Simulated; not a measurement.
# How well does each level of theory give the band gap of rutile ZnF2?

Reference value: 7.5 ± 0.5 eV (measured, temperature not stated, midpoint of the printed range; as tabulated in Kurzydłowski et al. (2020), arXiv:1912.01850).

Task: Which of these levels comes closest to the reference?
A) r²SCAN
B) B3LYP (VWN-RPA form)
C) PBE-D3(BJ)
D) Hartree–Fock

Result: B, B3LYP (VWN-RPA form)

```json
[
 {"level (code)": "PBE-D3(BJ)", "value (eV)": "3.53", "cell (Å³/atom)": "11.96", "difference (eV)": "-3.97"},
 {"level (code)": "r²SCAN", "value (eV)": "4.25 (direct)", "cell (Å³/atom)": "11.56", "difference (eV)": "-3.25"},
 {"level (code)": "B3LYP (VWN-RPA form)", "value (eV)": "6.28 (direct)", "cell (Å³/atom)": "11.56", "difference (eV)": "-1.22"},
 {"level (code)": "Hartree–Fock", "value (eV)": "17.06 (indirect)", "cell (Å³/atom)": "11.56", "difference (eV)": "+9.56"}
]
```

Closest of these to the reference: B3LYP (VWN-RPA form) (-1.22 eV). Farthest off: Hartree–Fock (+9.56 eV). Every level misses the reference by more than 1 eV.

Density-functional values are differences of (generalised) Kohn–Sham levels of a static lattice; semilocal ones lie below quasiparticle gaps as a rule. Measured values hold zero-point and thermal shifts unless a correction is named.  PBE-D3(BJ): the gap is read on the k mesh or supercell of the run alone and can be too large. Values are at the measured cell; PBE-D3(BJ) at the level's own equilibrium cell. Cutoffs and k meshes differ between the levels. The program's density-functional and Hartree–Fock values are scalar-relativistic unless marked +SOC, with PAW data made under PBE.

Differences are worked out from the printed values.
